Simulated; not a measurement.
Bader charge (e) of the atoms of the slab's upper half, from the top down, for the (111) surface of rock-salt ZrC in its 1x1 cell (cut with top plane C, bottom plane C), outermost plane spacing 1.36 Å in the ideal cut (one of several cuts of this face), with 1 C a cell over the bulk's ratio.

All values below come from PBE (plane waves to 420 eV, PAW).

Model: 9-atom slab, C5Zr4, 10.9 Å thick at the start, 13x13x1 mesh, Fermi-Dirac 0.1 eV, dipole correction, all atoms relaxed; start symmetry kept, larger cells not searched; no spin, no spin-orbit, no U.

```csv
atom,depth (Å),Bader charge (e)
C9,0.00,-1.02
Zr8,1.12,1.83
C7,2.53,-1.77
Zr6,3.86,1.88
C5,5.22,-1.87
```
